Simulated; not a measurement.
The reference is GaN in the wurtzite structure (space group P6_3mc, No. 186; a = 3.183 Å, c = 5.184 Å).

Computed with r2SCAN, PAW, 500 eV (spin-orbit coupling left out), earlier PAW set.

Base values:

| Item | Value |
|---|---|
| Band gap | 2.35 eV |
| Gap character | direct at Γ |
| Shortest interatomic distance | 1.946 Å |

Perturbation: full substitution Ga → As; the structure is relaxed again.

Question: What happens to the band gap?

Answer: The band gap drops by 1.80 eV, from 2.35 eV to 0.55 eV.

Question: Predict the new gap character.

Answer: The gap character becomes indirect, M–K (67 % along) → K–Γ (71 % along) (base: direct at Γ).

Question: Predict the new shortest interatomic distance.

Answer: The shortest interatomic distance decreases by 0.117 Å, from 1.946 Å to 1.829 Å.

No phonon test of stability was made. As relaxed here, AsN is a hypothetical phase, not in the database extracts checked. AsN changed shape or symmetry markedly on relaxing and may have left the parent's structure type.
